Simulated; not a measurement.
Worked example: self-consistent single point of Ge3N4 (P6_3/m, 14 atoms in the cell) in the unnamed code.

Computed with PBE (plane waves, PAW; the unnamed code).

```yaml
crystal:
  lattice:
    - [7.89020, 0.00000, 0.00000]
    - [-3.94510, 6.83311, 0.00000]
    - [0.00000, 0.00000, 3.01479]
  atoms:
    - { symbol: Ge, position: [0.17520, 0.76860, 0.25000] }
    - { symbol: Ge, position: [0.23140, 0.40660, 0.25000] }
    - { symbol: Ge, position: [0.59340, 0.82480, 0.25000] }
    - { symbol: Ge, position: [0.82480, 0.23140, 0.75000] }
    - { symbol: Ge, position: [0.76860, 0.59340, 0.75000] }
    - { symbol: Ge, position: [0.40660, 0.17520, 0.75000] }
    - { symbol: N, position: [0.32980, 0.03100, 0.25000] }
    - { symbol: N, position: [0.96900, 0.29880, 0.25000] }
    - { symbol: N, position: [0.70120, 0.67020, 0.25000] }
    - { symbol: N, position: [0.67020, 0.96900, 0.75000] }
    - { symbol: N, position: [0.03100, 0.70120, 0.75000] }
    - { symbol: N, position: [0.29880, 0.32980, 0.75000] }
    - { symbol: N, position: [0.33333, 0.66667, 0.25000] }
    - { symbol: N, position: [0.66667, 0.33333, 0.75000] }
```

Reference input (self-consistent single point, DFT, PBE, plane waves, default PAW files): basis.ecutwfc = 420 eV; kpoints.mp_grid.grid = 4 4 7; hamiltonian.xc = pbe; hamiltonian.pseudopotentials = {kind: paw} (the program's default PAW files); scf.occupations.method = fermi_dirac; scf.occupations.width = 0.05 eV. This run's input differs from it in these lines:

Unnamed-code input:
```diff
@@ -22,3 +22,3 @@
 basis:
-  ecutwfc: 420.0 eV
+  ecutwfc: 735.0 eV
 kpoints:
```

Output, abridged:

```
SCF iter   1: F=—  HF=-28841.053115 eV  |F-HF|=—  |Δ(HF+E_count)|=         —  Δρ=2.38e-3  dr2=1.76e-2  ethr=1.77e-3  ⟨swp⟩=5.6  Hψ=4603  notcnv=0  defer=23
all-band conjugate gradients solve this SCF's bands
preconditioner: auto → Resta (q_TF=auto, 2.608 Å⁻¹)
SCF iter   2: F=—  HF=-28841.050431 eV  |F-HF|=—  |Δ(HF+E_count)|=   2.68e-3  Δρ=1.13e-3  dr2=3.05e-3  ethr=1.42e-5  ⟨swp⟩=2.0  Hψ=1938  notcnv=0  defer=67
   [... lines left out ...]
SCF iter   5: F=—  HF=-28841.050616 eV  |F-HF|=—  |Δ(HF+E_count)|=   1.83e-4  Δρ=9.77e-5  dr2=1.71e-5  ethr=5.36e-8  ⟨swp⟩=2.0  Hψ=1596  notcnv=0  defer=67
SCF iter   6: F=—  HF=-28841.050619 eV  |F-HF|=—  |Δ(HF+E_count)|=   3.27e-6  Δρ=2.56e-5  dr2=1.20e-6  ethr=1.38e-8  ⟨swp⟩=3.0  Hψ=2271  notcnv=0  defer=67
SCF iter   7: F=—  HF=-28841.050622 eV  |F-HF|=—  |Δ(HF+E_count)|=   2.69e-6  Δρ=8.70e-6  dr2=1.32e-7  ethr=9.67e-10  ⟨swp⟩=2.2  Hψ=2083  notcnv=0  defer=67
SCF iter   8: F=-28841.050622 eV  HF=-28841.050622 eV  |F-HF|=5.48e-8  |Δ(HF+E_count)|=   4.51e-7  Δρ=2.66e-6  dr2=1.27e-8  ethr=8.06e-11  ⟨swp⟩=10.8  Hψ=5324  notcnv=0
SCF 1 converged in 8 iterations: F = -28841.050622 eV  dr2 = 1.27e-8
Free energy (F): -28841.050622 eV
Internal energy: -28841.050622 eV  (E = F + TS)
E sigma→0 (E₀):  -28841.050622 eV
Fermi energy:    11.224375 eV
--- Forces (eV/Å), atoms counted from 1 ---
  atom   1  Ge    -0.39407978    -0.08264139    -0.00000000
  atom   2  Ge     0.26860944    -0.29996241    -0.00000000
  atom   3  Ge     0.12547035     0.38260380     0.00000000
  atom   4  Ge     0.39407978     0.08264139     0.00000000
  atom   5  Ge    -0.26860944     0.29996241     0.00000000
  atom   6  Ge    -0.12547035    -0.38260380    -0.00000000
  atom   7  N      0.18116642    -0.08317115     0.00000000
  atom   8  N     -0.01855488     0.19848030    -0.00000000
  atom   9  N     -0.16261154    -0.11530915     0.00000000
   [... lines left out ...]
  atom  14  N      0.00000000     0.00000000     0.00000000
--- Stress (GPa, compression-positive) ---
       20.840324       0.000001       0.000000
       -0.000001      20.840324       0.000000
        0.000000       0.000000      22.483885
  P = ⅓ Tr σ = 21.3882 GPa (213.882 kbar)
  The stress holds the Pulay correction. Without it, at fixed plane waves, as pw.x and ABINIT print it: P = 21.3658 GPa
```

The run converged in 8 iterations. Against the reference run the free energy drops by 4.0 meV/atom, the pressure hardly changes (21.41 to 21.39 GPa), the largest force stays at 0.403 eV/Å and the gap on the mesh moves little (2.947 to 2.950 eV).

The starting cell was generated: these elements placed on a structure prototype, without a prior relaxation; it need not be a known phase or ordering of this composition. Its lattice was rescaled by a random factor within 2.5 % of one. The unnamed code's pressure includes its estimate of the finite-basis (Pulay) stress.

Cost on one core of a shared machine: roughly 40 s.
